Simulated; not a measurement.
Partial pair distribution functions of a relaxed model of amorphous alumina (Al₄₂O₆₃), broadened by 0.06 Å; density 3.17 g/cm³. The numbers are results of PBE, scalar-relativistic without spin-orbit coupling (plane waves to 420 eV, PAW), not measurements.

It comes from a melt-quench run on a machine-learned potential (CHGNet), relaxed afterwards by DFT. O atoms were pushed apart under 1.9 Å during the dynamics, to hinder bonds among them. The hot cell started wider than the set density and was brought back towards it in steps. It is the lowest in DFT energy of 2 quenches. It is a model cell: composition and starting density were chosen by hand, and all elements were melted together. No dispersion term was used. Its density started from a set value of 3.19 and ended at 3.17 g/cm³. The simulated quench (nominally 110 K/ps over its main leg) is rapid and tends to freeze in more defects than a deposited or slowly cooled glass has. A cell of this size samples the disorder only roughly. Volume and shape were free in the relaxation.

```csv
r (Å),g Al-O,g Al-Al,g O-O
1.55,0.01,0.00,0.00
1.65,0.68,0.00,0.00
1.75,5.50,0.00,0.00
1.85,8.35,0.00,0.00
1.95,3.32,0.00,0.00
2.05,1.00,0.00,0.00
2.15,0.31,0.00,0.00
2.25,0.04,0.00,0.03
2.35,0.03,0.00,0.35
2.45,0.18,0.01,1.17
2.55,0.28,0.18,1.61
2.65,0.24,0.77,2.32
2.75,0.26,1.59,3.13
2.85,0.22,1.72,2.97
2.95,0.27,2.07,2.45
3.05,0.34,2.31,1.67
3.15,0.60,2.79,1.22
3.25,0.76,2.18,0.79
3.35,0.97,1.94,0.53
3.45,1.12,1.70,0.55
3.55,1.07,1.02,0.54
3.65,1.14,0.68,0.57
3.75,1.26,0.56,0.69
3.85,1.32,0.57,0.69
3.95,1.21,0.61,0.62
4.05,1.38,0.40,0.51
4.15,1.55,0.55,0.53
4.25,1.53,0.50,0.69
4.35,1.49,0.75,0.74
4.45,1.47,0.77,0.74
4.55,1.32,0.63,1.06
4.65,1.08,0.67,1.16
4.75,0.90,0.85,1.04
4.85,0.80,0.95,1.16
4.95,0.73,1.23,1.31
5.05,0.76,1.58,1.43
```

Within 2.26 Å each Al has 4.64 O neighbours on average.
